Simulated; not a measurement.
**Step by step: formation energy of GaAs (P6₃/mmc) from the elements**

Subject: the formation energy of GaAs (P6₃/mmc) from the elements. Reaction: Ga (Cmce) + As (R-3m) → GaAs (P6₃/mmc). A negative value means that the right-hand side lies lower. The value is per atom of the solid.

GaAs (P6₃/mmc), 4 atoms in the cell; this is a hypothetical structure of flat hexagonal layers, built by hand, and not the zinc-blende ground state of GaAs, which lies lower in energy. Its k-mesh was 12 × 12 × 4. Conventional cell: a = b = 4.332 Å, c = 5.510 Å, α = β = 90.00°, γ = 120.00°.

The program with PAW potentials; structures come from PBE+D3(BJ) relaxations, nuclei static, no net charge. The program runs with its default PAW set. Other levels take these structures. The lattices are those relaxed with PBE+D3(BJ), so at other levels the solids can be strained, which adds to the spread. A dispersion term (D3(BJ), or D4 for r2SCAN) was computed beside these levels and is taken off wherever the name lacks it.

Total energies of the cells in eV, at zero smearing width. They compare only within one column; the weights balance every element.

| cell | atoms | weight | PBE | LDA |
|---|---|---|---|---|
| GaAs (P6₃/mmc) | 4 | +2 | -17278.36782 | -16961.25417 |
| Ga (Cmce) | 4 | −1 | -15132.05586 | -14827.88016 |
| As (R-3m) | 2 | −2 | -9712.24168 | -9547.34032 |

PBE: 2 × (-17278.36782) − (-15132.05586) − 2 × (-9712.24168) = -0.196 eV; dividing by 8 atoms gives -0.02 eV/atom.

LDA: 2 × (-16961.25417) − (-14827.88016) − 2 × (-9547.34032) = 0.052 eV; dividing by 8 atoms gives 0.01 eV/atom.

What follows from the PBE value: A formula unit of this hypothetical GaAs phase has 2 atoms, so it forms with -0.0246 × 2 = -0.049 eV, or -4.7 kJ/mol at 96.485 kJ/mol per eV.
